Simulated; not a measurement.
## Enthalpy of formation of Hf3Si (model structure, started from the A15 type, Pm-3n, No. 223, 8 atoms in the cell) at several levels of theory

No measured value is used here.

```json
[
 {"level (code)": "PBE", "value (eV/atom)": "?"},
 {"level (code)": "PBEsol", "value (eV/atom)": "-0.289"},
 {"level (code)": "PBE-D3(BJ)", "value (eV/atom)": "-0.278"}
]
```

Task: Fill in the missing entries.

Result: 
- PBE, value (eV/atom): -0.226

Density-functional levels without +SOC have no spin–orbit coupling, which shifts binding energies of heavy elements. Each level is taken at its own relaxed cell. The program's density-functional and Hartree–Fock values are scalar-relativistic unless marked +SOC, with PAW data made under PBE.

A model structure was made by putting elements into a prototype or built by hand; it is no filed structure, need not be a known phase, and can be a saddle point held by its symmetry.
